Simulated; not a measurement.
Data:

```xyz
3
Lattice="4.3795 0.0000 0.0000 -2.1897 3.7927 0.0000 0.0000 0.0000 4.8755" Properties=species:S:1:pos:R:3 pbc="T T T"
Se     1.0218     0.0000     4.0629
Se    -0.5109     0.8849     0.8126
Se     1.6788     2.9078     2.4378
```

No spin polarisation.

The values are results of plane-wave PAW DFT at the PBE level (unnamed code 420 eV), spin-orbit coupling left out, earlier PAW set, not measurements. Settings: 9×9×7 k-points, 0.05 eV Fermi–Dirac smearing.

### Question
What gap character does the calculation give?

### Answer
Indirect, from L to a point on the Γ–A line, 0.88 of the way to A.

### Question
Estimate the electron mass.

### Answer
0.84 mₑ along k, 0.41 mₑ across (off the special points).

The cells carry an imposed strain or load. Masses are band curvatures over ±0.01 Å⁻¹ around the edge. Along k means along the line from Γ to the band edge. No phonon test of stability was made. The cell was made from Se (space group P3_121, No. 152; made of chains) by this change: isotropic strain −3.31 %. No dispersion term is included, though the crystal is made of layers, chains or molecules, so its spacings can come out too wide.
